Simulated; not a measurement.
# A hop of interstitial Sr in rock-salt SrO, charge state +2

Defect: interstitial Sr in rock-salt SrO, charge state +2. Method: PBE, PAW (plane waves to 420 eV).

Cell of 64 host sites held at the relaxed PBE lattice; the Γ point alone; Fermi-Dirac width 0.01 eV, spin-restricted; finite-size errors left in. Energies are static. The charge state is imposed; whether it is stable for some Fermi level was not computed. Sites that were not tried may lie lower.

Barriers: single points on a 2×2×2 k-point mesh shifted by half a step at the bands' geometries (they differ from the bands' own by up to 0.19 eV, and are uncertain by about as much).

```csv
Route,Start site over the lowest site run (eV),Hop (Å),Forward barrier (eV),Backward barrier (eV),Neighbours at the start,Neighbours at the saddle,Saddle order,"Forward, on the band's own sampling (eV)"
"several atoms move together, Sr the farthest",0.00,2.60,1.37,1.37,4 O at 2.28; 4 Sr at 2.80 Å,"2 O at 2.23, O at 2.76, O at 2.77; Sr at 2.66, Sr at 2.69 Å","not checked, on a symmetry element",1.18
```

Paths come from CI-NEB runs.  A band can be held on a symmetry element, so unchecked saddle points there may be too high.
